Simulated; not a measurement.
NH2 on the 1x1 (111) surface of fcc Al, one in a 2x2 cell, energies for each (28.3 Å²). Energies are against NH3(g) − ½ H2(g), without zero-point or thermal terms; each row is named by its start.

Calculation: PBE (plane waves to 420 eV, PAW).

Slab: 19 atoms, 7.0 Å thick at the start under the adsorbate (thin: gaps and levels are the slab's own); k 6x6x1, smearing 0.1 eV, dipole-corrected; 8 atoms held, the rest relaxed; each run with such symmetry as its start has; spin-polarised, no spin-orbit, no U, no dispersion correction.

A negative adsorption energy means that the adsorbate is more stable on the surface than in its reference. Starts that drift may end in the same place. Heights count from the host atoms within 0.3 Å of the top one.

```json
[
 {"starting site": "top Al", "E_ads (eV)": "-0.08", "height (Å)": "1.83", "nearest host atom (Å)": "Al 1.83", "bonded to": "Al", "Δ work function (eV)": "-0.35", "lateral drift (Å)": "0.1", "moment (μB)": "0.0"},
 {"starting site": "hollow Al-Al-Al over Al at depth 2.3 Å", "E_ads (eV)": "-0.08", "height (Å)": "1.83", "nearest host atom (Å)": "Al 1.83", "bonded to": "Al", "Δ work function (eV)": "-0.36", "lateral drift (Å)": "1.5", "moment (μB)": "0.0"},
 {"starting site": "hollow Al-Al-Al over Al at depth 4.6 Å", "E_ads (eV)": "-0.08", "height (Å)": "1.83", "nearest host atom (Å)": "Al 1.83", "bonded to": "Al", "Δ work function (eV)": "-0.33", "lateral drift (Å)": "1.8", "moment (μB)": "0.0"},
 {"starting site": "bridge Al-Al (span 2.9 Å)", "E_ads (eV)": "-0.36", "height (Å)": "1.54", "nearest host atom (Å)": "Al 2.03", "bonded to": "2 Al", "Δ work function (eV)": "-1.32", "lateral drift (Å)": "0.1", "moment (μB)": "0.0"}
]
```
